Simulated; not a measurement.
Start from WSi$_{2}$ (space group I4/mmm, No. 139; a = 3.2026 Å, c = 7.8157 Å).

Structures relaxed with PBEsol, PAW, 420 eV (no spin-orbit coupling).

Base:

Simulated powder pattern, Cu Kα, λ = 1.54184 Å (kinematic, ideal powder, no thermal factors, no anomalous dispersion; the 10 strongest lines at most, above 2 %, up to 2θ = 90°):

```tsv
2θ (°)	I/Imax (%)	hkl
22.76	50	(002)
30.16	100	(101)
39.81	59	(110)
44.85	84	(103)
46.34	33	(112)
57.56	20	(200)
62.70	14	(202)
66.35	23	(211)
75.79	37	(213)
86.12	14	(116)
```

One thing is altered: C takes the place of Si on all its sites; the structure is relaxed again.

**Question.** How do the reflections move or split?

**Answer.** 
Simulated powder pattern, Cu Kα, λ = 1.54184 Å (kinematic, ideal powder, no thermal factors, no anomalous dispersion; the 10 strongest lines at most, above 2 %, up to 2θ = 90°):

| 2θ (°) | I/Imax (%) | hkl |
|---|---|---|
| 29.94 | 40 | (002) |
| 33.36 | 100 | (101) |
| 42.51 | 38 | (110) |
| 52.86 | 34 | (112) |
| 55.36 | 33 | (103) |
| 61.68 | 13 | (200) |
| 70.07 | 15 | (202) |
| 71.97 | 24 | (211) |
| 87.55 | 19 | (213) |
| 88.02 | 9.6 | (105) |

The indices refer to each structure's own conventional cell; one index is shown for lines that coincide.

Whether these cells are dynamically stable was not tested. As relaxed here, WC2 is a hypothetical phase, not in the database extracts checked. All final runs are without spin polarisation. WC2 changed shape or symmetry markedly on relaxing and may have left the parent's structure type.
